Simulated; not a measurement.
Consider O vacancy in beta Ga2O3, charge state +2. The step: a nearby O atom hops onto the vacant site (strongly reconstructed ends); the atom moves 2.74 Å along (-0.16, -0.47, -0.31) of the unit cell; at the start one Ga stands off the lattice site; at the end one Ga stands off the lattice site; from a vacant O site with 3 nearest neighbours to a vacant O site with 4 nearest neighbours; the moving atom starts with neighbours Ga at 1.91, Ga at 1.99, Ga at 2.08, Ga at 2.25 Å and ends with Ga at 1.88, Ga at 1.94, Ga at 1.98 Å. DFT values are from the program (plane-wave PAW, 420 eV unless said) in a cell of 120 host sites, spin-restricted, static, with no finite-size correction. The charge state is imposed; whether it is stable for some Fermi level was not computed. Forms of the defect that were not tried may lie lower. The start lies 0.16 eV above the end (PBE, the Γ point alone). For the PBE band: the saddle point's order was not checked.

```json
[
 {"Level": "CHGNet universal potential (has no charge state), its own band", "Forward barrier (eV)": "1.08", "Cost of the band or of the saddle's single point": "-"},
 {"Level": "PBE, the Γ point alone, band relaxed", "Forward barrier (eV)": "1.54", "Cost of the band or of the saddle's single point": "very roughly 50 core-minutes"},
 {"Level": "PBE, a 2×2×2 k-point mesh shifted by half a step, same geometries", "Forward barrier (eV)": "1.54", "Cost of the band or of the saddle's single point": "about 11 core-minutes (a rough figure)"},
 {"Level": "r2SCAN at 500 eV, the Γ point alone, same geometries", "Forward barrier (eV)": "1.71", "Cost of the band or of the saddle's single point": "around 3 core-minutes (rough)"}
]
```

The program is an electronic-structure code.
